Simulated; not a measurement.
## Effect of tensor shear ε_xy = +0.86 % on YN

Base system: YN in the rock salt structure (space group Fm-3m, No. 225; a = 4.856 Å). Axes: x, y, z lie along the cube axes.

Perturbation: tensor shear ε_xy = +0.86 % (engineering shear γ = 0.0172); the atoms relax in the strained cell.

The values are results of PBEsol (PAW; 420 eV plane waves; no SOC), not measurements. Γ-centred 12×12×12 mesh, Fermi–Dirac width 0.05 eV.

The volume per atom stays 14.31 Å³ and the space group changes from Fm-3m (No. 225) to Immm (No. 71). The shortest interatomic distance remains 2.428 Å and the energy goes up by 1.7 meV/atom. The pressure (mean of the normal stresses, compression positive) is still 0.0 GPa and the band gap becomes zero (base: 0.08 eV). The valley order (the lowest conduction-band minima on the path, energy above the VBM, named in the base's zone) goes from X along ⟨100⟩ 0.08 eV to X along [001] 0.04 eV; X along [100] 0.04 eV and the stress (xx, yy, zz, yz, xz, xy; compression positive) amounts to (0.0, 0.0, 0.0, 0.0, 0.0, -2.2) GPa (rough).

Final structure:

```
YN
1.0
    0.02088     2.42808     2.42808
    2.42808     0.02088     2.42808
    2.44896     2.44896     0.00000
Y N
1 1
Direct
  0.00000   0.00000   0.00000
  0.50000   0.50000   0.50000
```

Without a gap, meshes like the base's 12×12×12 leave anisotropic stresses uncertain by several tenths of a GPa, and small strain energies with them. No phonon test of stability was made. The final runs are not spin-polarised. Gaps under 0.05 eV, about the width of the smearing, are given as zero. A zero or small gap of YN can be the functional's error rather than a property of the material.
